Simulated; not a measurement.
Output of an unnamed-code run (abridged):

```
WARN dft: RAYON_NUM_THREADS=1 ignored (pool sized by the plan → 1); use --threads N
Pseudopotentials: kind: paw
Pseudopotential: Fe, paw, valence charge 16
Pseudopotential: Si, paw, valence charge 4
Crystal: 4 atoms, lattice volume = 43.886 Å³
Basis set: ecut = 420 eV, 869 PW (Γ), exchange–correlation on 54×54×54 points (8 copies of the dense FFT grid, shifted against one another)
Bands: 39, of which v1, the nominal top of the filled ones, is band 26 counted from 1 (25 counted from 0)
Symmetry: 8 space group operations
Space group: I4mm (ITA 107), of the structure as read, at distance tolerance 3.5e-5 Å
Magnetic group: BNS 107.227 (UNI 887), of the structure as read, at distance tolerance 3.5e-5 Å
k-points: 59 of 512 (time reversal used)
PAW frozen core: Fe, regenerated for the run's functional, and the local potential with it
PAW frozen core: Si, regenerated for the run's functional, and the local potential with it
Initial density: superposition of atomic densities (chi_scale 0.1, normalization cell)
Starting moments: Σ|m| = 12 μB on 3 of 4 sites
Initial wavefunctions: pseudopotential atomic-orbital guess
Eigensolver: davidson
Functional: x = pbesol(κ = 0.804, μ = 0.12345679012345678), c = pbesol(β = 0.046)
SCF iter   1: F=—  HF=-13970.379696 eV  |F-HF|=—  |Δ(HF+E_count)|=         —  Δρ=2.41e-1 (↑2.41e-1 ↓1.31e-1)  dr2=4.86e0  dr2_m=1.34e1  M=5.787 μB ∫|m|=6.059 μB  β_m=0.30  ethr=3.10e-3  ⟨swp⟩=6.2  Hψ=17166  notcnv=0  defer=7
Mixer restart at iter 1: flushing history
all-band conjugate gradients solve this SCF's bands
preconditioner: auto → Kerker (q_TF=auto, 2.807 Å⁻¹)
spin=Collinear: Kerker preconditioning applied to the charge; magnetization (m = ρ↑ − ρ↓) channel mixes plain (no charge-response kernel on spin).
SCF iter   2: F=—  HF=-13967.611861 eV  |F-HF|=—  |Δ(HF+E_count)|=    2.77e0  Δρ=1.23e-1 (↑1.23e-1 ↓1.01e-1)  dr2=4.55e-1  dr2_m=4.97e0  M=6.091 μB ∫|m|=6.416 μB  β_m=0.49  ethr=3.10e-3  ⟨swp⟩=2.6  Hψ=8241  notcnv=0  defer=446
SCF iter   3: F=—  HF=-13969.218562 eV  |F-HF|=—  |Δ(HF+E_count)|=    1.61e0  Δρ=6.91e-2 (↑6.91e-2 ↓6.14e-2)  dr2=1.50e-1  dr2_m=1.68e0  M=5.371 μB ∫|m|=5.768 μB  β_m=0.67  ethr=8.76e-4  ⟨swp⟩=3.2  Hψ=8337  notcnv=0  defer=446
SCF iter   4: F=—  HF=-13969.559050 eV  |F-HF|=—  |Δ(HF+E_count)|=         —  Δρ=1.47e-2 (↑6.35e-3 ↓1.47e-2)  dr2=1.69e-1  dr2_m=1.76e-2  M=4.959 μB ∫|m|=5.388 μB  β_m=0.67  ethr=2.88e-4  ⟨swp⟩=2.7  Hψ=8122  notcnv=0  defer=440
Mixer restart at iter 4: flushing history
SCF iter   5: F=—  HF=-13969.537333 eV  |F-HF|=—  |Δ(HF+E_count)|=   2.17e-2  Δρ=1.26e-2 (↑1.26e-2 ↓3.31e-3)  dr2=4.55e-2  dr2_m=1.47e-2  M=4.945 μB ∫|m|=5.346 μB  β_m=0.66  ethr=2.88e-4  ⟨swp⟩=2.2  Hψ=8276  notcnv=0  defer=440
SCF iter   6: F=—  HF=-13969.534611 eV  |F-HF|=—  |Δ(HF+E_count)|=   2.72e-3  Δρ=5.68e-3 (↑2.88e-3 ↓5.68e-3)  dr2=1.90e-2  dr2_m=3.47e-3  M=4.924 μB ∫|m|=5.320 μB  β_m=0.67  ethr=8.76e-5  ⟨swp⟩=2.2  Hψ=8912  notcnv=0  defer=450
SCF iter   7: F=—  HF=-13969.537094 eV  |F-HF|=—  |Δ(HF+E_count)|=   2.48e-3  Δρ=2.04e-3 (↑2.04e-3 ↓1.06e-3)  dr2=7.72e-4  dr2_m=7.13e-4  M=4.922 μB ∫|m|=5.308 μB  β_m=0.83  ethr=3.66e-5  ⟨swp⟩=2.0  Hψ=6850  notcnv=0  defer=450
SCF iter   8: F=—  HF=-13969.538118 eV  |F-HF|=—  |Δ(HF+E_count)|=   1.02e-3  Δρ=7.90e-4 (↑7.90e-4 ↓3.53e-4)  dr2=2.00e-4  dr2_m=7.00e-5  M=4.925 μB ∫|m|=5.309 μB  β_m=0.83  ethr=1.48e-6  ⟨swp⟩=2.6  Hψ=7255  notcnv=0  defer=450
SCF iter   9: F=—  HF=-13969.538215 eV  |F-HF|=—  |Δ(HF+E_count)|=   9.72e-5  Δρ=6.62e-4 (↑6.62e-4 ↓1.12e-4)  dr2=1.41e-4  dr2_m=3.82e-5  M=4.920 μB ∫|m|=5.302 μB  β_m=0.68  ethr=3.85e-7  ⟨swp⟩=2.0  Hψ=6954  notcnv=0  defer=450
SCF iter  10: F=—  HF=-13969.538195 eV  |F-HF|=—  |Δ(HF+E_count)|=   2.05e-5  Δρ=1.07e-4 (↑1.07e-4 ↓4.70e-5)  dr2=3.19e-6  dr2_m=2.07e-6  M=4.922 μB ∫|m|=5.303 μB  β_m=0.84  ethr=2.72e-7  ⟨swp⟩=2.4  Hψ=6749  notcnv=0  defer=450
SCF iter  11: F=—  HF=-13969.538191 eV  |F-HF|=—  |Δ(HF+E_count)|=   3.45e-6  Δρ=1.69e-5 (↑1.69e-5 ↓1.37e-5)  dr2=2.14e-7  dr2_m=4.77e-8  M=4.922 μB ∫|m|=5.303 μB  β_m=0.88  ethr=6.13e-9  ⟨swp⟩=2.2  Hψ=6679  notcnv=0  defer=450
SCF iter  12: F=—  HF=-13969.538191 eV  |F-HF|=—  |Δ(HF+E_count)|=   1.82e-8  Δρ=9.80e-6 (↑3.52e-6 ↓9.80e-6)  dr2=4.92e-8  dr2_m=8.83e-9  M=4.922 μB ∫|m|=5.303 μB  β_m=0.94  ethr=4.12e-10  ⟨swp⟩=2.2  Hψ=5642  notcnv=0  defer=450
SCF iter  13: F=—  HF=-13969.538191 eV  |F-HF|=—  |Δ(HF+E_count)|=   1.95e-8  Δρ=8.29e-6 (↑3.45e-6 ↓8.29e-6)  dr2=5.36e-8  dr2_m=3.26e-9  M=4.922 μB ∫|m|=5.303 μB  β_m=0.97  ethr=9.46e-11  ⟨swp⟩=1.0  Hψ=4602  notcnv=0  defer=450
SCF iter  14: F=-13969.538191 eV  HF=-13969.538191 eV  |F-HF|=1.48e-8  |Δ(HF+E_count)|=   2.99e-9  Δρ=3.62e-6 (↑2.10e-6 ↓3.62e-6)  dr2=1.45e-8  dr2_m=3.13e-10  M=4.922 μB ∫|m|=5.303 μB  ethr=9.46e-11  ⟨swp⟩=7.1  Hψ=17898  notcnv=0
SCF 1 converged in 14 iterations: F = -13969.538191 eV  dr2 = 1.45e-8
SCF converged after 14 iterations
Magnetization: 4.9217 μB (28.4609 up, 23.5391 down)
Absolute magnetization: 5.3035 μB (∫|ρ↑−ρ↓|, with the PAW one-centre terms)
Spin contamination: 0.0774 ħ² per cell (⟨S²⟩ above its minimum at these occupations)
Per-site moments (μB) at R_I (Å): [(1.2700100031423716, 0.9883614088343919), (1.2700100031423704, 0.9883614088343923), (2.506031267568562, 0.9883614088343919), (-0.05562865225737375, 1.0001260925373368)]
Free energy (F): -13969.538191 eV
Harris-Foulkes:  -13969.538191 eV  (|F-HF|=1.48e-8)
Internal energy: -13969.526244 eV  (E = F + TS)
E sigma→0 (E₀):  -13969.532217 eV
Entropy (-TS):   -0.011948 eV (-2.987 meV/atom)
Fermi energy:    18.085790 eV
--- Per-component energies (eV) ---
  E_band       = -612.346994
  E_kinetic    = 1106.253582
  E_local      = -7012.872224  (includes V_loc(G=0)·N_el)
  E_nonlocal   = 680.347413
  E_hartree    = 3007.317203
  E_xc         = -410.656659
  E_vxc        = -507.307945  (∫ρ·V_xc dr)
  E_paw        = -4502.740588  (= ΣΔE_a)
  E_vpaw       = -893.409572  (= ΣTr[D̂ρ^β])
  E_aug_tail   = 0.002581  (compensation charges beyond the density's cutoff)
  E_ewald      = -6837.746717
  E_core_change = 0.569166  (= ΣΔE_core)
  E_smearing   = -0.011948  (= −TS)
  E_closure    = 0.000000  (closes the sum)
  Σ components = -13969.538191   (vs F -13969.538191, Δ=0.00e0)
--- Forces (eV/Å), atoms counted from 1 ---
  atom   1  Fe     0.00000000    -0.00000000     0.18246793
  atom   2  Fe     0.00000000     0.00000000     0.18246793
  atom   3  Fe     0.00000000     0.00000000    -0.44534024
  atom   4  Si     0.00000000     0.00000000     0.08039653
  max |Σ_I F_I| component: 7.85e-6 eV/Å
--- Stress (GPa, compression-positive) ---
       -8.297009       0.000000      -0.000000
        0.000000      -8.297009       0.000000
       -0.000000       0.000000      -8.338830
  P = ⅓ Tr σ = -8.3109 GPa (-83.109 kbar)
  The stress holds the Pulay correction. Without it, at fixed plane waves, as pw.x and ABINIT print it: P = -8.4010 GPa
--- Band table (eV; the first three rows and the last of 118) ---
  k-point 0 ↑: bands = ["-70.2390", "-68.9845", "-68.9671", "-36.4332", "-36.4332", "-36.4322", "-35.2259", "-35.2259", "-35.2248", "-35.1482", "-35.1480", "-35.1480", "6.4647", "13.4701", "13.4773", "13.7412", "13.7412", "13.7585", "14.8138", [...]
  k-point 1 ↑: bands = ["-70.2387", "-68.9840", "-68.9679", "-36.4342", "-36.4341", "-36.4322", "-35.2230", "-35.2228", "-35.2195", "-35.1539", "-35.1505", "-35.1503", "6.6842", "13.3077", "13.3112", "13.5167", "14.0669", "14.0734", "14.7553", [...]
  k-point 2 ↑: bands = ["-70.2379", "-68.9826", "-68.9700", "-36.4360", "-36.4359", "-36.4324", "-35.2145", "-35.2144", "-35.2076", "-35.1676", "-35.1573", "-35.1570", "7.3123", "12.8150", "13.2074", "13.2139", "14.5068", "14.5229", "14.5811", [...]
  k-point 58 ↓: bands = ["-67.4923", "-67.4848", "-67.2993", "-33.8924", "-33.8924", "-33.7967", "-33.6991", "-33.6991", "-33.6930", "-33.5579", "-33.4503", "-33.4503", "9.4044", "11.6910", "14.2178", "14.4149", "15.2663", "15.2663", "16.2914", [...]
```

The structure:

```
CELL_PARAMETERS angstrom
      0.00000     2.79963     2.79963
      2.79963     0.00000     2.79963
      2.79963     2.79963     0.00000
ATOMIC_POSITIONS crystal
  Fe 0.75000 0.75000 0.75000
  Fe 0.25000 0.25000 0.25000
  Fe 0.50893 0.50893 0.49107
  Si 0.00000 0.00000 0.00000
```
Moments meant for the start (each program seeds them in its own way; μB, in the order of the atoms Fe Fe Fe Si): 4.0 4.0 4.0 0.0.

Q: Reconstruct the input of this run.

A: Other spellings and defaults could give the same log, and not every line can be read from it. The input that was run (DFT, PBEsol, plane waves, default PAW files made with PBE):

Unnamed-code input:
```yaml
# Fe3Si
crystal:
  lattice:
    - [0.00000000, 2.79962700, 2.79962700]
    - [2.79962700, 0.00000000, 2.79962700]
    - [2.79962700, 2.79962700, 0.00000000]
  atoms:
    - { symbol: Fe, position_ang: [4.19944050, 4.19944050, 4.19944050], spin: 4.0 }
    - { symbol: Fe, position_ang: [1.39981350, 1.39981350, 1.39981350], spin: 4.0 }
    - { symbol: Fe, position_ang: [2.79962700, 2.79962700, 2.84962834], spin: 4.0 }
    - { symbol: Si, position_ang: [0.00000000, 0.00000000, 0.00000000] }
basis:
  ecutwfc: 420.0 eV
kpoints:
  mp_grid: { grid: [8, 8, 8] }
hamiltonian:
  xc: pbesol
  pseudopotentials: { kind: paw }
magnetization:
  spin_polarized: true
scf:
  occupations: { method: gaussian, width: 0.1 eV }
output:
  forces: true
  eigenvalues: true
  stress: true
```

The starting cell comes from a database of computed structures (which also holds hypothetical and non-ambient phases and stackings), without a prior relaxation at this level. Its lattice was rescaled by up to half a per cent. One atom was moved a little off its site on purpose. The magnetic order is the one reached from the typed start; others were not searched systematically. With a pressure of about -8 GPa the cell is away from its equilibrium volume at this level. The unnamed code's pressure includes its estimate of the finite-basis (Pulay) stress.

The unnamed code is a first-principles code.
